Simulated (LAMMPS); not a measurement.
System: a symmetric tilt boundary about [11-2] in Pd (fcc), boundary plane (4-21) of one grain on (-241) of the other.

Method: classical force field (static), pair style eam, the elements' _u3.eam files (universal-3 set of Foiles, Baskes and Daw), run in LAMMPS.

Starting crystal:

```cif
data_Pd4
_chemical_formula_sum 'Pd4'
_space_group_name_H-M_alt 'Fm-3m'
_space_group_IT_number 225
_space_group_name_Hall '-F 4 2 3'
_cell_length_a 3.89000
_cell_length_b 3.89000
_cell_length_c 3.89000
_cell_angle_alpha 90.000
_cell_angle_beta 90.000
_cell_angle_gamma 90.000
loop_
_atom_site_label
_atom_site_type_symbol
_atom_site_symmetry_multiplicity
_atom_site_Wyckoff_symbol
_atom_site_fract_x
_atom_site_fract_y
_atom_site_fract_z
_atom_site_occupancy
Pd1 Pd 4 a 0.00000 0.00000 0.00000 1
```

Question: Predict the largest excess energy of an atom, the excess volume.

Answer: largest excess energy of an atom: 0.21 eV; excess volume: 0.08 Å.
